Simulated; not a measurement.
# Effective masses and thermopower of SiC under load (space group F-43m)

```xyz
2
Lattice="0.0000 2.1484 2.1484 2.1484 0.0000 2.1484 2.1484 2.1484 0.0000" Properties=species:S:1:pos:R:3 pbc="T T T"
Si     0.0000     0.0000     0.0000
C      1.0742     1.0742     1.0742
```

Method: r2SCAN with spin-orbit coupling, rigid bands (plane waves, PAW). Condition of this run: hydrostatic pressure of 10 GPa (compression positive) (the target of the relaxation). Cell: cell and atoms relaxed with PBEsol, then loaded as said.

The band gap is 1.68 eV, the electron conductivity mass (300 K, dilute) is 0.29 mₑ and the hole conductivity mass (300 K, dilute) comes out as 0.69 mₑ. The effective density of states N_c (300 K) is 1.4e19 cm⁻³ and the effective density of states N_v (300 K) is 1.4e20 cm⁻³. The density-of-states mass, electrons comes out as 0.66 mₑ. The density-of-states mass, holes is 3.2 mₑ, the Seebeck coefficient, n-type 1e19 cm⁻³, 300 K is -246 μV/K and the best n-type power factor at 300 K for τ = 10 fs (best axis; densities from 1e16 to 1e21 cm⁻³ tried, whether or not they can be reached) is 7.5 μW/(cm·K²) at 3e19 cm⁻³. The Seebeck coefficient, p-type 1e19 cm⁻³, 300 K is 444 μV/K. The best p-type power factor at 300 K for τ = 10 fs (best axis; densities from 1e16 to 1e21 cm⁻³ tried, whether or not they can be reached) is 32 μW/(cm·K²) at 3e20 cm⁻³.

Rigid bands; masses and Seebeck coefficients take one relaxation time τ for all states and one kind of carrier; polarons and phonon drag are left out. Geometry: cell and atoms relaxed with PBEsol.
